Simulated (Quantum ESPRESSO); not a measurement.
# Input and output of a self-consistent single point for Sr2Mg3H10 (C2/m, 30 atoms in the cell) (Quantum ESPRESSO)

Level of theory: LDA (PZ), GBRV 1.5 ultrasoft (LDA) pseudopotentials (plane waves; Quantum ESPRESSO 7.5).

Input as run:

```fortran
&control
    calculation = 'scf'
    prefix = 'run'
    outdir = './out'
    pseudo_dir = './'
    tprnfor = .true.
    tstress = .true.
/
&system
    ibrav = 0
    nat = 30
    ntyp = 3
    ecutwfc = 40
    ecutrho = 200
    occupations = 'fixed'
    nbnd = 64
/
&electrons
    conv_thr = 1.0d-8
    mixing_beta = 0.5
/
ATOMIC_SPECIES
Sr    87.6200  sr_lda_v1.uspp.F.UPF
Mg    24.3050  mg_lda_v1.4.uspp.F.UPF
H      1.0080  h_lda_v1.4.uspp.F.UPF
ATOMIC_POSITIONS crystal
Sr    0.71898000    0.71898000    0.31118000
Sr    0.28102000    0.28102000    0.68882000
Sr    0.61673000    0.61673000    0.72075000
Sr    0.38327000    0.38327000    0.27925000
Mg    0.92455000    0.92455000    0.55359000
Mg    0.07545000    0.07545000    0.44641000
Mg    0.82602000    0.82602000    0.98189000
Mg    0.17398000    0.17398000    0.01811000
Mg    0.25774000    0.74226000    0.00000000
Mg    0.74226000    0.25774000    0.00000000
H     0.15961000    0.61413000    0.97424000
H     0.84039000    0.38587000    0.02576000
H     0.38587000    0.84039000    0.02576000
H     0.61413000    0.15961000    0.97424000
H     0.09120000    0.60038000    0.51594000
H     0.90880000    0.39962000    0.48406000
H     0.39962000    0.90880000    0.48406000
H     0.60038000    0.09120000    0.51594000
H     0.97835000    0.97835000    0.82284000
H     0.02165000    0.02165000    0.17716000
H     0.86426000    0.86426000    0.25807000
H     0.13574000    0.13574000    0.74193000
H     0.76288000    0.76288000    0.71460000
H     0.23712000    0.23712000    0.28540000
H     0.48361000    0.48361000    0.81088000
H     0.51639000    0.51639000    0.18912000
H     0.23099000    0.76901000    0.50000000
H     0.76901000    0.23099000    0.50000000
H     0.00000000    0.50000000    0.00000000
H     0.50000000    0.00000000    0.00000000
K_POINTS automatic
3 3 3  0 0 0
CELL_PARAMETERS angstrom
   8.76583000    -2.85058500     0.00000000
   8.76583000     2.85058500     0.00000000
  -2.70823000     0.00000000     6.97786300
```

Output, abridged:

```
     Message from routine setup:
     using ibrav=0 with symmetry is DISCOURAGED, use correct ibrav instead
     G-vector sticks info
     --------------------
     sticks:   dense  smooth     PW     G-vecs:    dense   smooth      PW
     Sum        2847    2267    641               112331    80431   12191

     bravais-lattice index     =            0
     lattice parameter (alat)  =      17.4189  a.u.
     unit-cell volume          =    2353.2934 (a.u.)^3
     number of atoms/cell      =           30
     number of atomic types    =            3
     number of electrons       =       120.00
     number of Kohn-Sham states=           64
     kinetic-energy cutoff     =      40.0000  Ry
     charge density cutoff     =     200.0000  Ry
     scf convergence threshold =      1.0E-08
     mixing beta               =       0.5000
     number of iterations used =            8  plain     mixing
     Exchange-correlation=  SLA  PZ   NOGX NOGC
                           (   1   1   0   0   0   0   0)

     crystal axes: (cart. coord. in units of alat)
               a(1) = (   0.950980  -0.309252   0.000000 )
               a(2) = (   0.950980   0.309252   0.000000 )
               a(3) = (  -0.293808   0.000000   0.757009 )

     reciprocal axes: (cart. coord. in units 2 pi/alat)
               b(1) = (  0.525773 -1.616805  0.204062 )
               b(2) = (  0.525773  1.616805  0.204062 )
               b(3) = ( -0.000000  0.000000  1.320989 )

     ./sr_lda_v1.uspp.F.UPF
     Pseudo is Ultrasoft + core correction, Zval = 10.0
     Using radial grid of  883 points,  6 beta functions with:
     Q(r) pseudized with  6 coefficients,  rinner =    1.400   1.400   1.400
                                                       1.400   1.400

     ./mg_lda_v1.4.uspp.F.UPF
     Pseudo is Ultrasoft, Zval = 10.0
     Using radial grid of  821 points,  7 beta functions with:
   [... lines left out ...]
        30        H      tau(  30) = (   0.4754901  -0.1546260   0.0000000  )

     number of k points=    10
                       cart. coord. in units 2pi/alat
        k(    1) = (   0.0000000   0.0000000   0.0000000), wk =   0.0740741
        k(    2) = (   0.0000000   0.0000000   0.4403296), wk =   0.1481481
        k(    3) = (   0.1752578   0.5389349   0.0680206), wk =   0.2962963
        k(    4) = (   0.1752578   0.5389349   0.5083502), wk =   0.2962963
        k(    5) = (   0.1752578   0.5389349  -0.3723090), wk =   0.2962963
        k(    6) = (   0.3505156   0.0000000   0.1360412), wk =   0.1481481
        k(    7) = (   0.3505156   0.0000000   0.5763708), wk =   0.1481481
        k(    8) = (   0.3505156   0.0000000  -0.3042884), wk =   0.1481481
        k(    9) = (  -0.0000000  -1.0778699  -0.0000000), wk =   0.1481481
        k(   10) = (  -0.0000000  -1.0778699   0.4403296), wk =   0.2962963

     Dense  grid:   112331 G-vectors     FFT dimensions: (  80,  80,  64)

     Smooth grid:    80431 G-vectors     FFT dimensions: (  72,  72,  60)

     Initial potential from superposition of free atoms

     starting charge     118.0904, renormalised to     120.0000

     negative rho (up, down):  2.547E-01 0.000E+00
     Self-consistent Calculation

     iteration #  1     ecut=    40.00 Ry     beta= 0.50
     Davidson diagonalization with overlap
     ethr =  1.00E-02,  avg # of iterations =  4.0

     negative rho (up, down):  2.526E-01 0.000E+00

     total energy              =   -1054.83564811 Ry
     estimated scf accuracy    <       2.21398995 Ry

     iteration #  2     ecut=    40.00 Ry     beta= 0.50
     Davidson diagonalization with overlap
     ethr =  1.84E-03,  avg # of iterations =  2.0

     negative rho (up, down):  2.564E-01 0.000E+00

     total energy              =   -1054.99739590 Ry
     estimated scf accuracy    <       0.14517444 Ry

     iteration #  3     ecut=    40.00 Ry     beta= 0.50
     Davidson diagonalization with overlap
     ethr =  1.21E-04,  avg # of iterations = 10.4

     negative rho (up, down):  2.591E-01 0.000E+00

     total energy              =   -1055.03138777 Ry
     estimated scf accuracy    <       0.00752115 Ry

   [... 4 blocks of this kind left out ...]

     iteration #  8     ecut=    40.00 Ry     beta= 0.50
     Davidson diagonalization with overlap
     ethr =  8.40E-10,  avg # of iterations =  2.3

     negative rho (up, down):  2.595E-01 0.000E+00

     total energy              =   -1055.03278888 Ry
     estimated scf accuracy    <       0.00000005 Ry

     iteration #  9     ecut=    40.00 Ry     beta= 0.50
     Davidson diagonalization with overlap
     ethr =  4.15E-11,  avg # of iterations =  4.7

     negative rho (up, down):  2.595E-01 0.000E+00
     End of self-consistent calculation

          k = 0.0000 0.0000 0.0000 ( 10021 PWs)   bands (ev):

   -69.6480 -69.6468 -69.5289 -69.5232 -69.4845 -69.4844 -37.1007 -37.0984
   -37.0865 -37.0797 -37.0778 -37.0739 -37.0088 -36.9718 -36.9687 -36.9648
   -36.9610 -36.9455 -36.9438 -36.9434 -36.9257 -36.9250 -36.9111 -36.9110
   -30.0726 -30.0622 -30.0536 -30.0429 -12.2821 -12.2351 -12.2155 -12.1778
   -12.1777 -12.1459 -12.1202 -12.0857 -12.0766 -12.0569 -12.0383 -12.0116
    -2.8304  -0.9146  -0.6582  -0.4024   0.2153   0.5330   0.8184   1.0269
     1.0620   1.3640   1.7276   1.8048   1.9653   2.3489   2.3949   2.6783
     2.8583   2.9999   3.0432   3.7425   6.9366   7.3025   7.5432   7.7135

          k = 0.0000 0.0000 0.4403 ( 10071 PWs)   bands (ev):

   -69.6480 -69.6468 -69.5289 -69.5232 -69.4845 -69.4844 -37.1007 -37.0984
   -37.0865 -37.0797 -37.0778 -37.0739 -37.0088 -36.9718 -36.9687 -36.9648
   -36.9610 -36.9455 -36.9438 -36.9434 -36.9257 -36.9250 -36.9111 -36.9110
   -30.0697 -30.0628 -30.0566 -30.0423 -12.2368 -12.2241 -12.2213 -12.2040
   -12.1827 -12.1300 -12.1266 -12.1059 -12.0849 -12.0520 -12.0346 -12.0232
    -2.5567  -1.3566  -0.9929  -0.5513   0.3049   0.8597   1.0175   1.1353
     1.3237   1.4113   1.7159   1.8332   1.9284   2.3661   2.3957   2.6377
     2.7128   2.8493   3.3419   3.5447   6.6333   7.2525   7.4965   7.5932

   [... 8 blocks of this kind left out ...]

     highest occupied, lowest unoccupied level (ev):     3.9730    6.6333

!    total energy              =   -1055.03278890 Ry
     estimated scf accuracy    <          6.7E-09 Ry

     The total energy is the sum of the following terms:
     one-electron contribution =    -741.65292386 Ry
     hartree contribution      =     371.80331725 Ry
     xc contribution           =    -185.30148720 Ry
     ewald contribution        =    -499.88169509 Ry

     convergence has been achieved in   9 iterations

     negative rho (up, down):  2.595E-01 0.000E+00

     Forces acting on atoms (cartesian axes, Ry/au):

     atom    1 type  1   force =     0.00226802    0.00000000    0.00111894
     atom    2 type  1   force =    -0.00226802    0.00000000   -0.00111894
     atom    3 type  1   force =     0.00013244    0.00000000    0.00163483
     atom    4 type  1   force =    -0.00013244    0.00000000   -0.00163483
     atom    5 type  2   force =     0.00080936   -0.00000000   -0.00212236
     atom    6 type  2   force =    -0.00080936    0.00000000    0.00212236
   [... 19 lines left out ...]
     atom   26 type  3   force =    -0.00094711    0.00000000    0.00051844
     atom   27 type  3   force =     0.00000000   -0.00161433    0.00000000
     atom   28 type  3   force =     0.00000000    0.00161433    0.00000000
     atom   29 type  3   force =     0.00000000    0.00000000    0.00000000
     atom   30 type  3   force =     0.00000000    0.00000000    0.00000000

     Total force =     0.010522     Total SCF correction =     0.000096

     negative rho (up, down):  2.595E-01 0.000E+00
          total   stress  (Ry/bohr**3)                   (kbar)     P=      -32.27
  -0.00021533   0.00000000   0.00000198          -31.68        0.00        0.29
   0.00000000  -0.00022281  -0.00000000            0.00      -32.78       -0.00
   0.00000198   0.00000000  -0.00021991            0.29        0.00      -32.35

   JOB DONE.
```

The run converged in 9 iterations.

The starting cell comes from a database of computed structures (which also holds hypothetical and non-ambient phases and stackings), without a prior relaxation at this level. With a pressure of about -3 GPa the cell is away from its equilibrium volume at this level.

Cost on one core of a shared machine: roughly 6 min.
